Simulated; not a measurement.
## Band offsets of MgS against InP

Offsets in eV, MgS less InP, by the potential line-up in superlattices of n layers of InP and m of MgS; lattices are PBE's; HSE06 edges stand on the PBE line-up; where a layer carries a field, the mean of both interfaces. Materials are held in the type named, stable or not.

Levels used, each named beside its values: PBE (plane waves to 420 eV, PAW); HSE06 (plane waves to 420 eV, PAW). Geometries and values that name no level are of the first. No spin–orbit coupling; PBE gaps are too small against experiment. HSE06 ran on meshes of its own (5×3×3, 3×3×5); its edges and gaps are taken over the mesh and over extra points off it, mostly where PBE has its edges.

```tsv
type and plane	in-plane lattice	n/m	interfaces	ΔEv PBE	ΔEc PBE	ΔEv HSE06	ΔEc HSE06
(1) wurtzite (10-10)	InP	4/4	plain	-1.47	–	-1.78	–
(2) wurtzite (10-10)	MgS	4/4	plain	-1.90	–	-2.21	–
(3) wurtzite (11-20)	InP	7/7	plain	-1.46	–	-1.77	–
(4) wurtzite (11-20)	MgS	7/7	plain	-1.92	–	(withheld)	–
```

Q: Complete the blanks.

A: 
- (4) wurtzite (11-20), ΔEv HSE06: -2.24
